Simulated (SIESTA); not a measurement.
Short convergence ladders for VI2 (P3m1, 3 atoms in the cell)

```xyz
3
Lattice="4.1287 0.0000 0.0000 -2.0644 3.5756 0.0000 0.0000 0.0000 7.1406" Properties=species:S:1:pos:R:3 pbc="T T T"
V      0.0000     0.0000     0.0500
I      2.0644     1.1919     5.5471
I      0.0000     2.3837     1.5935
```
Moments meant for the start (each program seeds them in its own way; μB, in the order of the atoms V I I): 2.0 0.0 0.0.

Base method: GGA PBEsol, numerical atomic orbitals DZP, PseudoDojo PBEsol standard norm-conserving potentials (rewritten from UPF to PSML) in SIESTA 5.4.2.

Base settings: XC.functional = GGA; XC.authors = PBEsol; potentials = PseudoDojo PBEsol standard; PAO.BasisSize = DZP; PAO.EnergyShift = 0.005 Ry; MeshCutoff = 350 Ry; kgrid.MonkhorstPack = 3 3 2; OccupationFunction = FD; ElectronicTemperature = 580.23 K; Spin = polarized.

Core times come from one kind of shared machine, to one figure; runs under 30 s give none.

**The setting basis size**

Level: DFT, GGA PBEsol, numerical atomic orbitals SZ to TZP, PseudoDojo PBEsol standard norm-conserving potentials (rewritten from UPF to PSML).

Moved along: PAO.BasisSize.

The second cell is the first with its lattice scaled by 0.98.

The k-mesh stays at the base's, so the ladder's end is converged at best in this setting alone.

The sets are ordered by size and need not be nested.

Only quantities that move along the ladder and can be compared are tabulated; the gap is left out on so coarse a mesh.

| basis (functions) | energy of the compressed cell less the first (meV/atom) | pressure (GPa) | largest difference of a force vector from the last step's (eV/Å) |
|---|---|---|---|
| SZ (18) | 16.29 | -0.01 | 0.254 |
| SZP (31) | -14.80 | -2.16 | 0.150 |
| DZ (32) | -23.86 | -2.78 | 0.089 |
| DZP (45) | -21.06 | -2.62 | 0.011 |
| TZP (59) | -21.13 | -2.62 | 0.000 |

Coarsest basis (functions) that holds the forces within 0.02 eV/Å: not settled: the last two steps still differ by 0.011 eV/Å, over half the tolerance, so the ladder does not show it.

Coarsest basis (functions) that holds the pressure within 0.1 GPa of the last step, with all finer ones: DZP (45); the step before is off by 0.16 GPa.

Coarsest basis (functions) that holds the energy of the compressed cell less the first within 0.5 meV/atom of the last step, with all finer ones: DZP (45); the step before is off by 2.7 meV/atom.

**The relaxed cell against the cutoff**

On VI2 (P-3m1, 3 atoms in the cell): atoms on their sites.

In this ladder: MD.TypeOfRun = CG; MD.Steps = 40; MD.MaxForceTol = 0.02 eV/Ang; MD.VariableCell = true; MD.MaxStressTol = 0.05 GPa.

No dispersion correction is used, though the crystal is layered. The stress tolerance by itself can shift the relaxed volume of so soft a crystal by a few hundredths of an Å³/atom, so differences of that size need not come from the cutoff.

The k-mesh stays at the base's, so the ladder's end is converged at best in this setting alone.

Only quantities that move along the ladder and can be compared are tabulated; the gap is left out on so coarse a mesh.

```csv
MeshCutoff,relaxed volume (Å³/atom),relaxation steps,core time / last (rough)
175 Ry (197 Ry used),30.520,17,0.2
210 Ry (228 Ry used),30.476,16,0.2
245 Ry (276 Ry used),30.537,15,0.4
298 Ry (350 Ry used),30.503,15,0.3
350 Ry (357 Ry used),30.504,15,0.6
420 Ry (433 Ry used),30.495,15,1
525 Ry (547 Ry used),30.498,15,0.9
700 Ry (788 Ry used),30.495,15,1
```

Coarsest MeshCutoff that holds the relaxed volume within 0.03 Å³/atom of the last step, with all finer ones: 298 Ry (350 Ry used), at about 0.3 of the last step's time; the step before is off by 0.042 Å³/atom, which is within what the stress tolerance can cause, so this choice is tentative.

On the base run: the starting cell comes from a database of computed structures (which also holds hypothetical and non-ambient phases and stackings), without a prior relaxation at this level. Its lattice was rescaled by up to half a per cent. One atom was moved a little off its site on purpose. With one magnetic atom in the cell only a parallel order is possible. Values carry the incompleteness of an atom-centred basis.

Left out of this page: 1 run of the series failed or unconverged.
